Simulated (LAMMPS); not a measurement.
Crystal growth and melting at the (111) interface of CdTe (zinc blende) with its melt.

Level of theory: classical MD, pair style sw, file CdTeZnSeHgS0.sw; code LAMMPS.

```json
[
 {"T (K)": "1080", "speed": "7.9 ± 0.6 m/s", "direction": "the crystal grows"},
 {"T (K)": "1220", "speed": "15.2 ± 0.6 m/s", "direction": "the crystal grows"},
 {"T (K)": "1280", "speed": "11.6 ± 0.6 m/s", "direction": "the crystal grows"}
]
```

Caution: the real compound melts congruently only under the pressure of its own vapour and loses its more volatile element when open.

Errors shown are sampling errors alone.
